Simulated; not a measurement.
Consider Ti-vacancy pair (Ti on one host Cu site, one Cu site vacant) in fcc Cu, neutral cell. The step: the Ti atom itself jumps into the vacancy (Ti-vacancy distance between ideal sites 2.57 Å throughout); the atom moves 2.29 Å along (0.00, 0.45, 0.45) of the unit cell; the moving atom starts with neighbours 4 Cu at 2.56, 2 Cu at 2.59, 4 Cu at 2.64, Cu at 2.68 Å and ends with 4 Cu at 2.56, 2 Cu at 2.59, 4 Cu at 2.64, Cu at 2.68 Å. DFT values are from the program (plane-wave PAW, 420 eV unless said) in a cell of 32 host sites, spin-restricted, static, with no finite-size correction. Forms of the defect that were not tried may lie lower. The start lies 0.070 eV above the lowest site run (PBE). For the PBE band: the program found a first-order saddle point. The 2×2×2 mesh is too coarse for this metal: at the same geometries the denser mesh lowers the PBE barrier from 0.74 to 0.50 eV. The r2SCAN barrier, run only on the coarse mesh, may be off by as much, and the 0.070 eV between sites is too small to trust on that mesh.

```csv
Level,Forward barrier (eV),Cost of the band or of the saddle's single point
"CHGNet universal potential (has no charge state), its own band",0.48,-
"PBE, a 2×2×2 k-point mesh shifted by half a step, band relaxed",0.74,around 30 core-minutes (rough)
"PBE, a 4×4×4 k-point mesh shifted by half a step, same geometries",0.50,very roughly 6 core-minutes
"r2SCAN at 500 eV, a 2×2×2 k-point mesh shifted by half a step, same geometries",0.76,very roughly 2.3 core-minutes
```

The program is an electronic-structure code.
